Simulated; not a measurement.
Step 5 of the relaxation of Te on the Cd site in zinc-blende CdTe, charge 0: positions (Å) and forces (eV/Å). Level of theory: PBE, PAW (plane waves to 420 eV). Γ-point k-points, no spin polarisation. The relaxation began from host sites, with small random moves. Other starts of this defect can end lower.

```
216
Lattice="19.8600 0.0000 0.0000 0.0000 0.0000 -19.8600 0.0000 19.8600 0.0000" Properties=species:S:1:pos:R:3:forces:R:3 pbc="T T T"
Te    -0.4016     0.4352     0.4051   -0.3259    0.2856    0.3279
Cd     0.0913     3.3892    -3.4229   -0.0404   -0.0643    0.0280
Cd     3.4233     3.3939    -0.0948   -0.0235   -0.0646    0.0441
Cd     3.3247    -0.0241    -3.3243   -0.1534   -0.2713    0.1486
Te     1.6638     4.9989    -1.6674    0.0038   -0.0038    0.0034
Te     1.6830     1.6416    -4.9981    0.0050    0.0170   -0.0091
Te     4.9979     1.6410    -1.6841    0.0126    0.0324   -0.0027
Te     4.9729     4.9683    -4.9724    0.0064    0.0038   -0.0064
Cd     0.0023     6.6518    -0.0008   -0.0092   -0.0268    0.0043
Cd     0.0022     9.9325    -3.3185    0.0060    0.0082    0.0010
Cd     3.3176     9.9351    -0.0009    0.0023    0.0054   -0.0064
Cd     3.3318     6.6423    -3.3325   -0.0051    0.0000    0.0104
Te     1.6602    11.5785    -1.6604    0.0028   -0.0153   -0.0035
Te     1.6584     8.2826    -4.9734    0.0015   -0.0011   -0.0054
Te     4.9727     8.2823    -1.6559   -0.0017   -0.0052   -0.0039
Te     4.9714    11.5815    -4.9709    0.0131   -0.0177   -0.0091
Cd     0.0030    13.2139    -0.0014   -0.0032    0.0350    0.0079
Cd     0.0160    16.5215    -3.3307    0.2810    0.1549    0.1521
Cd     3.3361    16.5203    -0.0141   -0.1556    0.1577   -0.2818
Cd     3.3148    13.2311    -3.3172    0.0104    0.0416   -0.0042
Te     1.6712    18.1762    -1.6682    0.1528   -0.1528   -0.1523
Te     1.6650    14.8632    -4.9951   -0.0094   -0.0009   -0.0120
Te     4.9960    14.8623    -1.6663    0.0101   -0.0095    0.0102
Te     4.9922    18.1948    -4.9896    0.0067    0.0111   -0.0147
Cd     0.0014    -0.0050    -6.6433   -0.0026    0.0088    0.0325
Cd     0.0018     3.3142    -9.9283   -0.0037    0.0056   -0.0008
Cd     3.3260     3.3194    -6.6387   -0.0116   -0.0152    0.0098
Cd     3.3170    -0.0016    -9.9254   -0.0009   -0.0019    0.0005
Te     1.6572     4.9678    -8.2797    0.0069    0.0140   -0.0055
Te     1.6591     1.6567   -11.5764    0.0062   -0.0043   -0.0026
Te     4.9738     1.6541    -8.2810    0.0142    0.0066   -0.0078
Te     4.9716     4.9689   -11.5798    0.0100    0.0006    0.0069
Cd     0.0087     6.6372    -6.6374   -0.0053    0.0007   -0.0066
Cd     0.0011     9.9284    -9.9321    0.0089    0.0035    0.0003
Cd     3.3163     9.9356    -6.6281    0.0061    0.0062    0.0021
Cd     3.3139     6.6249    -9.9300   -0.0028   -0.0036   -0.0018
Te     1.6581    11.5778    -8.2848   -0.0017   -0.0120   -0.0125
Te     1.6579     8.2767   -11.5812    0.0046    0.0121    0.0104
Te     4.9688     8.2751    -8.2772    0.0015    0.0009   -0.0025
Te     4.9671    11.5839   -11.5843    0.0064   -0.0054    0.0008
Cd     0.0013    13.2267    -6.6339    0.0284    0.0120    0.0101
Cd     0.0019    16.5440    -9.9265    0.0025   -0.0024    0.0006
Cd     3.3175    16.5441    -6.6263    0.0040   -0.0093    0.0426
Cd     3.3147    13.2363    -9.9280    0.0054    0.0008    0.0093
Te     1.6609    18.1989    -8.2813    0.0014    0.0001   -0.0047
Te     1.6576    14.8906   -11.5804   -0.0009   -0.0018   -0.0010
Te     4.9709    14.8916    -8.2806    0.0128   -0.0088   -0.0153
Te     4.9706    18.2049   -11.5810    0.0067    0.0013    0.0009
Cd     0.0023    -0.0015   -13.2107   -0.0070    0.0077   -0.0276
Cd    -0.0410     3.3759   -16.4860    0.1291   -0.0747   -0.0707
Cd     3.3153     3.3145   -13.2194   -0.0024    0.0058   -0.0211
Cd     3.4119    -0.0871   -16.4773   -0.0221    0.0441   -0.0682
Te     1.6737     4.9929   -14.8652   -0.0043    0.0140    0.0062
Te     1.8408     1.7976   -18.0799   -0.0686    0.0258    0.0350
Te     4.9929     1.6687   -14.8710   -0.0165   -0.0010   -0.0106
Te     4.9968     4.9962   -18.1899   -0.0214   -0.0134   -0.0072
Cd    -0.0017     6.6314   -13.2247    0.0163   -0.0036   -0.0044
Cd    -0.0004     9.9291   -16.5430   -0.0011    0.0041    0.0062
Cd     3.3140     9.9282   -13.2336   -0.0003   -0.0063    0.0025
Cd     3.3131     6.6421   -16.5442   -0.0051   -0.0240    0.0072
Te     1.6576    11.5773   -14.8879   -0.0010   -0.0049   -0.0005
Te     1.6595     8.2857   -18.2037    0.0033   -0.0060    0.0032
Te     4.9714     8.2781   -14.8888    0.0110    0.0100    0.0012
Te     4.9761    11.5778   -18.2051    0.0040   -0.0074    0.0116
Cd     0.0091    13.2260   -13.2263   -0.0068   -0.0068    0.0056
Cd     0.0838    16.4468   -16.4813   -0.0266    0.0150   -0.0592
Cd     3.3296    16.5332   -13.2222   -0.0020   -0.0028    0.0009
Cd     3.3263    13.2176   -16.5366   -0.0086    0.0052   -0.0167
Te     1.6638    18.1944   -14.8668   -0.0110    0.0099   -0.0114
Te     1.6850    14.8572   -18.2140   -0.0100   -0.0087    0.0243
Te     4.9716    14.8870   -14.8906    0.0112   -0.0040    0.0066
Te     4.9981    18.1776   -18.2164    0.0124   -0.0018    0.0262
Cd     6.6446    -0.0036    -0.0040   -0.0350    0.0064    0.0095
Cd     6.6409     3.3202    -3.3266   -0.0135   -0.0190    0.0146
Cd     9.9305     3.3159    -0.0006   -0.0014    0.0067    0.0056
Cd     9.9269    -0.0004    -3.3179   -0.0040   -0.0055    0.0043
Te     8.2808     4.9691    -1.6570    0.0058    0.0075   -0.0019
Te     8.2828     1.6548    -4.9741    0.0063    0.0085   -0.0155
Te    11.5764     1.6567    -1.6582    0.0055   -0.0023   -0.0066
Te    11.5807     4.9706    -4.9711    0.0010   -0.0017   -0.0057
Cd     6.6389     6.6377    -0.0080    0.0054    0.0016    0.0061
Cd     6.6263     9.9328    -3.3145    0.0022    0.0107   -0.0083
Cd     9.9353     9.9282    -0.0002   -0.0021    0.0033   -0.0076
Cd     9.9316     6.6253    -3.3119    0.0036    0.0016    0.0019
Te     8.2866    11.5747    -1.6574    0.0105   -0.0059   -0.0050
Te     8.2779     8.2745    -4.9674   -0.0005   -0.0001   -0.0027
Te    11.5840     8.2764    -1.6553   -0.0074    0.0041   -0.0067
Te    11.5852    11.5830    -4.9672    0.0052   -0.0096   -0.0034
Cd     6.6352    13.2249    -0.0027   -0.0110    0.0124   -0.0340
Cd     6.6274    16.5432    -3.3162   -0.0374   -0.0117   -0.0061
Cd     9.9284    16.5441    -0.0026   -0.0058   -0.0019   -0.0017
Cd     9.9303    13.2346    -3.3144   -0.0114   -0.0017   -0.0004
Te     8.2816    18.1996    -1.6615    0.0138   -0.0025   -0.0024
Te     8.2839    14.8909    -4.9697    0.0083   -0.0057   -0.0086
Te    11.5820    14.8897    -1.6570   -0.0007   -0.0043    0.0027
Te    11.5810    18.2056    -4.9712    0.0022   -0.0018   -0.0046
Cd     6.6306    -0.0041    -6.6298   -0.0110   -0.0265    0.0118
Cd     6.6270     3.3100    -9.9300   -0.0036    0.0037   -0.0034
Cd     9.9328     3.3113    -6.6259   -0.0012    0.0033    0.0001
Cd     9.9346    -0.0005    -9.9312    0.0001   -0.0099   -0.0002
Te     8.2788     4.9678    -8.2785    0.0041   -0.0082    0.0005
Te     8.2824     1.6564   -11.5829    0.0073    0.0042    0.0065
Te    11.5864     1.6569    -8.2796   -0.0062    0.0047   -0.0090
Te    11.5857     4.9667   -11.5861   -0.0021   -0.0042    0.0056
Cd     6.6273     6.6249    -6.6274   -0.0005   -0.0001    0.0047
Cd     6.6221     9.9301    -9.9309    0.0005    0.0020    0.0015
Cd     9.9299     9.9298    -6.6216    0.0011    0.0011    0.0015
Cd     9.9315     6.6229    -9.9313    0.0013   -0.0036   -0.0003
Te     8.2768    11.5829    -8.2759    0.0014   -0.0052   -0.0055
Te     8.2778     8.2758   -11.5845    0.0019    0.0041   -0.0046
Te    11.5845     8.2759    -8.2769    0.0034    0.0030   -0.0016
Te    11.5850    11.5837   -11.5843   -0.0030   -0.0029    0.0023
Cd     6.6254    13.2400    -6.6229   -0.0072    0.0042    0.0053
Cd     6.6263    16.5485    -9.9290   -0.0004   -0.0079    0.0105
Cd     9.9287    16.5480    -6.6266   -0.0059   -0.0079    0.0021
Cd     9.9296    13.2371    -9.9281    0.0038    0.0024   -0.0006
Te     8.2838    18.2043    -8.2824    0.0103   -0.0007   -0.0163
Te     8.2784    14.8930   -11.5836    0.0046    0.0004   -0.0002
Te    11.5854    14.8920    -8.2751    0.0022    0.0026   -0.0123
Te    11.5867    18.2040   -11.5842   -0.0123   -0.0025    0.0129
Cd     6.6371    -0.0072   -13.2269    0.0002    0.0066    0.0017
Cd     6.6431     3.3122   -16.5499   -0.0123   -0.0037    0.0007
Cd     9.9321     3.3107   -13.2377    0.0000    0.0000   -0.0019
Cd     9.9287    -0.0004   -16.5447    0.0020    0.0010    0.0047
Te     8.2815     4.9683   -14.8915    0.0033    0.0063    0.0046
Te     8.2839     1.6547   -18.2057    0.0017    0.0043    0.0015
Te    11.5839     1.6539   -14.8929   -0.0007    0.0027    0.0052
Te    11.5842     4.9674   -18.2038   -0.0051    0.0016    0.0008
Cd     6.6248     6.6215   -13.2363   -0.0030   -0.0038   -0.0028
Cd     6.6255     9.9296   -16.5468   -0.0018   -0.0057    0.0014
Cd     9.9317     9.9301   -13.2398    0.0010   -0.0020   -0.0004
Cd     9.9327     6.6240   -16.5478   -0.0033   -0.0027   -0.0016
Te     8.2779    11.5838   -14.8934    0.0010   -0.0027    0.0037
Te     8.2832     8.2799   -18.2021    0.0072    0.0008    0.0071
Te    11.5878     8.2752   -14.8946   -0.0050    0.0029    0.0055
Te    11.5853    11.5801   -18.2032   -0.0069   -0.0023    0.0052
Cd     6.6276    13.2342   -13.2319   -0.0030    0.0026   -0.0069
Cd     6.6397    16.5332   -16.5386   -0.0099    0.0131   -0.0178
Cd     9.9335    16.5476   -13.2338    0.0021    0.0001   -0.0009
Cd     9.9310    13.2347   -16.5491    0.0050    0.0051   -0.0013
Te     8.2815    18.2027   -14.8900    0.0063   -0.0078    0.0040
Te     8.2820    14.8862   -18.2070    0.0127   -0.0056    0.0120
Te    11.5821    14.8896   -14.8908   -0.0084   -0.0048   -0.0021
Te    11.5775    18.2025   -18.2040    0.0016   -0.0085    0.0035
Cd    13.2119    -0.0009    -0.0016    0.0265    0.0129    0.0105
Cd    13.2197     3.3139    -3.3145    0.0205    0.0107    0.0047
Cd    16.4860     3.3772     0.0439    0.0759   -0.0835   -0.1253
Cd    16.4787    -0.0873    -3.4093    0.0674    0.0380    0.0281
Te    14.8689     4.9908    -1.6716   -0.0176    0.0206   -0.0076
Te    14.8753     1.6691    -4.9886    0.0011    0.0012    0.0076
Te    18.0810     1.7937    -1.8357   -0.0365    0.0318    0.0697
Te    18.1917     4.9934    -4.9959   -0.0028   -0.0051    0.0170
Cd    13.2299     6.6304     0.0041    0.0001   -0.0017   -0.0189
Cd    13.2355     9.9277    -3.3118   -0.0057   -0.0026   -0.0029
Cd    16.5442     9.9305    -0.0010   -0.0069   -0.0031    0.0035
Cd    16.5456     6.6409    -3.3131   -0.0064   -0.0246    0.0041
Te    14.8895    11.5778    -1.6564   -0.0022   -0.0005   -0.0058
Te    14.8912     8.2794    -4.9707   -0.0046    0.0030   -0.0093
Te    18.2042     8.2853    -1.6595   -0.0002   -0.0083   -0.0006
Te    18.2053    11.5780    -4.9734   -0.0086   -0.0079   -0.0135
Cd    13.2292    13.2264    -0.0071   -0.0094   -0.0079    0.0021
Cd    13.2210    16.5340    -3.3283   -0.0013   -0.0025   -0.0020
Cd    16.4795    16.4458    -0.0842    0.0619    0.0165    0.0250
Cd    16.5389    13.2195    -3.3249    0.0093    0.0030    0.0072
Te    14.8651    18.1946    -1.6623    0.0190    0.0090    0.0060
Te    14.8916    14.8890    -4.9701   -0.0030   -0.0049   -0.0067
Te    18.2151    14.8560    -1.6825   -0.0243    0.0004    0.0086
Te    18.2169    18.1772    -4.9947   -0.0186   -0.0008   -0.0067
Cd    13.2304    -0.0064    -6.6333    0.0017    0.0049   -0.0040
Cd    13.2386     3.3110    -9.9325    0.0006   -0.0014   -0.0024
Cd    16.5491     3.3125    -6.6437    0.0013   -0.0011    0.0126
Cd    16.5451    -0.0016    -9.9312   -0.0026    0.0068    0.0058
Te    14.8915     4.9694    -8.2822   -0.0045    0.0017    0.0023
Te    14.8943     1.6542   -11.5850   -0.0055    0.0074    0.0043
Te    18.2057     1.6550    -8.2829   -0.0077   -0.0042   -0.0067
Te    18.2061     4.9667   -11.5813   -0.0076    0.0001   -0.0032
Cd    13.2380     6.6230    -6.6243    0.0023   -0.0023    0.0047
Cd    13.2395     9.9309    -9.9295   -0.0019   -0.0010   -0.0006
Cd    16.5479     9.9302    -6.6251    0.0003   -0.0018    0.0009
Cd    16.5489     6.6235    -9.9320    0.0009   -0.0021   -0.0006
Te    14.8941    11.5843    -8.2778   -0.0028   -0.0023    0.0045
Te    14.8941     8.2761   -11.5842   -0.0021   -0.0019   -0.0035
Te    18.2017     8.2786    -8.2823   -0.0003    0.0045   -0.0026
Te    18.2032    11.5812   -11.5818    0.0014   -0.0058    0.0028
Cd    13.2351    13.2346    -6.6243    0.0039   -0.0001    0.0006
Cd    13.2364    16.5473    -9.9307   -0.0016   -0.0040   -0.0020
Cd    16.5415    16.5356    -6.6361    0.0101    0.0082    0.0046
Cd    16.5482    13.2364    -9.9305    0.0004    0.0038   -0.0040
Te    14.8929    18.2027    -8.2803   -0.0085   -0.0020   -0.0014
Te    14.8923    14.8901   -11.5820   -0.0083   -0.0066    0.0025
Te    18.2049    14.8882    -8.2820   -0.0054   -0.0125   -0.0042
Te    18.2034    18.2009   -11.5777    0.0068   -0.0032   -0.0020
Cd    13.2330     0.0012   -13.2318    0.0014   -0.0148   -0.0047
Cd    13.2278     3.3192   -16.5398    0.0062   -0.0097   -0.0070
Cd    16.5425     3.3189   -13.2290    0.0058   -0.0037   -0.0054
Cd    16.4999     0.0308   -16.4986    0.0739   -0.1186   -0.0789
Te    14.8924     4.9675   -14.8929    0.0046   -0.0013    0.0059
Te    14.8776     1.6544   -18.2031    0.0248   -0.0112   -0.0108
Te    18.2053     1.6531   -14.8779    0.0116   -0.0061   -0.0233
Te    18.2052     4.9877   -18.2040    0.0066   -0.0138   -0.0020
Cd    13.2365     6.6236   -13.2353    0.0067    0.0012   -0.0039
Cd    13.2390     9.9295   -16.5496   -0.0005    0.0042    0.0030
Cd    16.5502     9.9302   -13.2350   -0.0039    0.0029   -0.0024
Cd    16.5399     6.6354   -16.5370    0.0084   -0.0070   -0.0109
Te    14.8916    11.5795   -14.8906    0.0000   -0.0015    0.0033
Te    14.8919     8.2771   -18.2044    0.0056   -0.0003    0.0005
Te    18.2058     8.2770   -14.8885   -0.0029    0.0001   -0.0002
Te    18.2041    11.5744   -18.2048   -0.0002    0.0012    0.0089
Cd    13.2366    13.2365   -13.2379    0.0085    0.0054    0.0011
Cd    13.2222    16.5461   -16.5460    0.0170    0.0081    0.0093
Cd    16.5469    16.5466   -13.2231   -0.0125    0.0035   -0.0171
Cd    16.5493    13.2186   -16.5483    0.0005    0.0077    0.0008
Te    14.8747    18.1894   -14.8741   -0.0202   -0.0048    0.0162
Te    14.8707    14.8676   -18.1917    0.0138    0.0155    0.0035
Te    18.1926    14.8678   -14.8697    0.0033    0.0121   -0.0159
Te    18.0911    18.0226   -18.0927   -0.0323    0.1048    0.0352
```

The cell's energy here lies 0.18 eV above the relaxed end, reached after 10 steps.
